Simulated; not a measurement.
SiS₂ (Ibam, No. 72), treated with PBE-D3(BJ) (PAW).

Settings: plane-wave cutoff 520 eV, 8×8×8 k mesh, Fermi–Dirac smearing 0.01 eV, scalar-relativistic PAW data made under PBE.

Cell (relaxed at this level):

```xyz
6
Lattice="-2.7633 2.7034 4.7819 2.7633 -2.7034 4.7819 2.7633 2.7034 -4.7819" Properties=species:S:1:pos:R:3 pbc="T T T"
Si     4.1450     0.0000     0.0000
Si     1.3817     0.0000     0.0000
S      2.7633     1.5306     3.6407
S      2.7633     1.1728    -1.1412
S      0.0000     1.5306     5.9231
S      0.0000     1.1728     1.1412
```

**Question.** Estimate the bulk modulus B0, band gap, smallest direct gap on the k points sampled and Γ–Γ gap that the calculation returns.

**Answer.** 
* **bulk modulus B0**: 12.1 GPa
* **band gap**: 2.61 eV (indirect)
* **smallest direct gap on the k points sampled**: 2.98 eV
* **Γ–Γ gap**: 4.01 eV

Note: the bulk modulus comes from volumes at which shape and atoms were relaxed.

The computed numbers hold no vibrational or temperature effects.

Computing time: very roughly 16 core-minutes.
